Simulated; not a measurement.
Start from MgS in the rock salt structure (space group Fm-3m, No. 225; a = 5.182 Å). Axes: x, y, z lie along the cube axes.

Level of theory: PBEsol (PAW, spin-orbit coupling left out).

For the base:

```
Quantity                                    Result
-----------------------------  -------------------
Shortest interatomic distance              2.591 Å
Valence-band top at Γ          0.00, 0.00, 0.00 eV
```

It is then changed as follows: the cell is compressed by 1.50 % along z with no lateral relaxation, atoms relaxed at fixed cell.

Question: Estimate the effect on the valence-band top at Γ.

Answer: The valence-band top at Γ (three highest levels, from the VBM) changes from 0.00, 0.00, 0.00 eV to 0.00, 0.00, -0.07 eV.

Question: Predict the new energy relative to the base.

Answer: The energy grows by 2.0 meV/atom.

The levels and masses belong to the bands next to the band gap. The changed cell carries an imposed strain. Stability against distortions was not tested.
